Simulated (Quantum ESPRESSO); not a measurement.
A self-consistent single point of In₃SbTe₂ (Pmmn, 12 atoms in the cell) with Quantum ESPRESSO

Computed with LDA (PZ), GBRV 1.5 ultrasoft (LDA) pseudopotentials (plane waves; Quantum ESPRESSO).

This input was run:

```fortran
&control
   calculation = 'scf'
   prefix = 'run'
   outdir = './tmp/'
   pseudo_dir = './'
   verbosity = 'high'
   tprnfor = .true.
   tstress = .true.
/
&system
   ibrav = 8
   A = 4.170332000
   B = 4.514549000
   C = 23.878106000
   nat = 12
   ntyp = 3
   ecutwfc = 40
   ecutrho = 200
   occupations = 'smearing'
   smearing = 'gaussian'
   degauss = 0.0036749
/
&electrons
   conv_thr = 1.0d-10
   mixing_beta = 0.3
/
ATOMIC_SPECIES
In   114.8180  in_lda_v1.4.uspp.F.UPF
Sb   121.7600  sb_lda_v1.4.uspp.F.UPF
Te   127.6000  te_lda_v1.uspp.F.UPF
ATOMIC_POSITIONS crystal
In    0.500000000    0.000000000    0.691370000
In    0.000000000    0.500000000    0.308630000
In    0.000000000    0.500000000    0.807310000
In    0.500000000    0.000000000    0.192690000
In    0.500000000    0.000000000    0.435410000
In    0.000000000    0.500000000    0.564590000
Sb    0.500000000    0.000000000    0.315100000
Sb    0.000000000    0.500000000    0.684900000
Te    0.000000000    0.500000000    0.182210000
Te    0.500000000    0.000000000    0.817790000
Te    0.000000000    0.500000000    0.441730000
Te    0.500000000    0.000000000    0.558270000
K_POINTS automatic
6 6 1  0 0 0
```

Log, with long lists cut:

```
     G-vector sticks info
     --------------------
     sticks:   dense  smooth     PW     G-vecs:    dense   smooth      PW
     Sum        1077     857    255               144939   103657   16661

     bravais-lattice index     =            8
     lattice parameter (alat)  =       7.8808  a.u.
     unit-cell volume          =    3033.7618 (a.u.)^3
     number of atoms/cell      =           12
     number of atomic types    =            3
     number of electrons       =       132.00
     number of Kohn-Sham states=           79
     kinetic-energy cutoff     =      40.0000  Ry
     charge density cutoff     =     200.0000  Ry
     scf convergence threshold =      1.0E-10
     mixing beta               =       0.3000
     number of iterations used =            8  plain     mixing
     Exchange-correlation= SLA  PZ   NOGX NOGC
                           (   1   1   0   0   0   0   0)

     crystal axes: (cart. coord. in units of alat)
               a(1) = (   1.000000   0.000000   0.000000 )
               a(2) = (   0.000000   1.082539   0.000000 )
               a(3) = (   0.000000   0.000000   5.725709 )

     reciprocal axes: (cart. coord. in units 2 pi/alat)
               b(1) = (  1.000000  0.000000  0.000000 )
               b(2) = (  0.000000  0.923754  0.000000 )
               b(3) = (  0.000000  0.000000  0.174651 )

     ./in_lda_v1.4.uspp.F.UPF
     Pseudo is Ultrasoft + core correction, Zval = 13.0
     Using radial grid of  889 points,  6 beta functions with:
     Q(r) pseudized with  6 coefficients,  rinner =    1.400   1.400   1.400
                                                       1.400   1.400

     ./sb_lda_v1.4.uspp.F.UPF
     Pseudo is Ultrasoft + core correction, Zval = 15.0
     Using radial grid of  891 points,  6 beta functions with:
     Q(r) pseudized with  8 coefficients,  rinner =    1.350   1.350   1.350
   [... lines left out ...]
         6        In     tau(   6) = (  0.0000000  0.5000000  0.5645900  )
         7        Sb     tau(   7) = (  0.5000000  0.0000000  0.3151000  )
         8        Sb     tau(   8) = (  0.0000000  0.5000000  0.6849000  )
         9        Te     tau(   9) = (  0.0000000  0.5000000  0.1822100  )
        10        Te     tau(  10) = (  0.5000000  0.0000000  0.8177900  )
        11        Te     tau(  11) = (  0.0000000  0.5000000  0.4417300  )
        12        Te     tau(  12) = (  0.5000000  0.0000000  0.5582700  )

     number of k points=    16  Gaussian smearing, width (Ry)=  0.0037
                       cart. coord. in units 2pi/alat
        k(    1) = (   0.0000000   0.0000000   0.0000000), wk =   0.0555556
        k(    2) = (   0.0000000   0.1539590   0.0000000), wk =   0.1111111
        k(    3) = (   0.0000000   0.3079179   0.0000000), wk =   0.1111111
   [... 13 lines left out ...]

     Dense  grid:   144939 G-vectors     FFT dimensions: (  36,  40, 216)

     Smooth grid:   103657 G-vectors     FFT dimensions: (  32,  36, 192)

     Initial potential from superposition of free atoms

     starting charge     120.9992, renormalised to     132.0000

     negative rho (up, down):  1.337E-05 0.000E+00
     Self-consistent Calculation

     iteration #  1     ecut=    40.00 Ry     beta= 0.30
     Davidson diagonalization with overlap

---- Real-time Memory Report at c_bands before calling an iterative solver
           513 MiB given to the printing process from OS
           396 MiB allocation reported by mallinfo(arena+hblkhd)
------------------
     ethr =  1.00E-02,  avg # of iterations =  5.2

     negative rho (up, down):  3.829E-07 0.000E+00

     total energy              =   -1272.66465633 Ry
     estimated scf accuracy    <      16.16999658 Ry

     iteration #  2     ecut=    40.00 Ry     beta= 0.30
     Davidson diagonalization with overlap

---- Real-time Memory Report at c_bands before calling an iterative solver
           835 MiB given to the printing process from OS
           439 MiB allocation reported by mallinfo(arena+hblkhd)
------------------
     ethr =  1.00E-02,  avg # of iterations =  2.0

     negative rho (up, down):  1.614E-07 0.000E+00

     total energy              =   -1271.66579845 Ry
   [... lines left out ...]
     estimated scf accuracy    <     230.79260011 Ry

   [... 12 blocks of this kind left out ...]

     iteration # 16     ecut=    40.00 Ry     beta= 0.30
     Davidson diagonalization with overlap

---- Real-time Memory Report at c_bands before calling an iterative solver
           858 MiB given to the printing process from OS
           468 MiB allocation reported by mallinfo(arena+hblkhd)
------------------
     ethr =  1.06E-12,  avg # of iterations =  4.1

     negative rho (up, down):  9.739E-08 0.000E+00

     total energy              =   -1274.08105212 Ry
     estimated scf accuracy    <          2.9E-10 Ry

     iteration # 17     ecut=    40.00 Ry     beta= 0.30
     Davidson diagonalization with overlap

---- Real-time Memory Report at c_bands before calling an iterative solver
           858 MiB given to the printing process from OS
           468 MiB allocation reported by mallinfo(arena+hblkhd)
------------------
     ethr =  2.18E-13,  avg # of iterations =  2.4

     negative rho (up, down):  1.028E-07 0.000E+00
     End of self-consistent calculation

          k = 0.0000 0.0000 0.0000 ( 12905 PWs)   bands (ev):

   -23.1606 -23.1606 -23.1369 -23.1369 -23.1226 -23.1226 -23.1214 -23.1214
   -23.1125 -23.1125  -9.3641  -9.2471  -9.1900  -9.1887  -9.1834  -9.1797
    -9.1735  -9.1681  -9.1447  -9.1409  -9.1228  -9.1130  -9.0474  -9.0473
    -9.0454  -9.0454  -9.0427  -9.0427  -9.0400  -9.0399  -8.9787  -8.9754
    -8.9011  -8.9010  -8.8989  -8.8989  -8.8810  -8.8808  -8.8779  -8.8778
    -7.0609  -6.3340  -6.2778  -5.9388  -4.4726  -4.2732   0.2181   0.4889
     1.0703   1.6196   1.8826   1.8836   1.9765   2.5661   2.6798   2.8643
     3.0620   3.0751   3.1395   3.4571   3.5563   3.8972   4.0564   4.1285
     4.2358   4.8124   4.9205   5.0580   5.6417   6.2867   8.1470   8.4495
     8.7946   8.9112   9.1673   9.5312   9.7260   9.7929  10.5084

     occupation numbers
     1.0000   1.0000   1.0000   1.0000   1.0000   1.0000   1.0000   1.0000
     1.0000   1.0000   1.0000   1.0000   1.0000   1.0000   1.0000   1.0000
     1.0000   1.0000   1.0000   1.0000   1.0000   1.0000   1.0000   1.0000
     1.0000   1.0000   1.0000   1.0000   1.0000   1.0000   1.0000   1.0000
     1.0000   1.0000   1.0000   1.0000   1.0000   1.0000   1.0000   1.0000
     1.0000   1.0000   1.0000   1.0000   1.0000   1.0000   1.0000   1.0000
     1.0000   1.0000   1.0000   1.0000   1.0000   1.0000   1.0000   1.0000
     1.0000   1.0000   1.0000   1.0000   1.0000   1.0000   1.0000   1.0000
     1.0000   1.0000   1.0000   1.0000   0.0008   0.0000   0.0000   0.0000
     0.0000   0.0000   0.0000   0.0000   0.0000   0.0000   0.0000

          k = 0.0000 0.1540 0.0000 ( 12957 PWs)   bands (ev):

   -23.1604 -23.1604 -23.1369 -23.1369 -23.1225 -23.1225 -23.1216 -23.1216
   -23.1119 -23.1119  -9.3462  -9.2439  -9.1894  -9.1817  -9.1769  -9.1764
    -9.1740  -9.1625  -9.1420  -9.1412  -9.1236  -9.1178  -9.0519  -9.0518
    -9.0474  -9.0473  -9.0424  -9.0422  -9.0377  -9.0376  -8.9783  -8.9747
    -8.9084  -8.9084  -8.8943  -8.8941  -8.8817  -8.8814  -8.8807  -8.8805
    -6.9203  -6.2185  -6.1717  -5.8843  -4.3917  -4.2501  -0.4587   0.0965
   [... lines left out ...]
     the Fermi energy is     5.5305 ev
!    total energy              =   -1274.08105212 Ry
   [... lines left out ...]

     Forces acting on atoms (cartesian axes, Ry/au):

     atom    1 type  1   force =     0.00000000    0.00000000   -0.00073761
     atom    2 type  1   force =     0.00000000    0.00000000    0.00073761
     atom    3 type  1   force =     0.00000000    0.00000000   -0.00213653
     atom    4 type  1   force =     0.00000000    0.00000000    0.00213653
     atom    5 type  1   force =     0.00000000    0.00000000    0.00346359
     atom    6 type  1   force =     0.00000000    0.00000000   -0.00346359
     atom    7 type  2   force =     0.00000000    0.00000000    0.00124143
     atom    8 type  2   force =     0.00000000    0.00000000   -0.00124143
     atom    9 type  3   force =     0.00000000    0.00000000   -0.00122578
     atom   10 type  3   force =     0.00000000    0.00000000    0.00122578
     atom   11 type  3   force =     0.00000000    0.00000000   -0.00722346
     atom   12 type  3   force =     0.00000000    0.00000000    0.00722346

     Total force =     0.012027     Total SCF correction =     0.000017

     negative rho (up, down):  1.028E-07 0.000E+00
          total   stress  (Ry/bohr**3)                   (kbar)     P=      -15.83
  -0.00011719   0.00000000   0.00000000          -17.24        0.00        0.00
   0.00000000  -0.00016452   0.00000000            0.00      -24.20        0.00
   0.00000000   0.00000000  -0.00004109            0.00        0.00       -6.04

   JOB DONE.
```

The run converged in 17 iterations.

The starting cell comes from a database of computed structures (which also holds hypothetical and non-ambient phases and stackings), without a prior relaxation at this level. Its lattice was rescaled by a random factor within 2.5 % of one. The run gives no clean gap (levels at the Fermi energy touch, overlap or are partly filled at this smearing), which alone does not show that the compound is a metal.

Cost on one core of a shared machine: roughly 10 min.
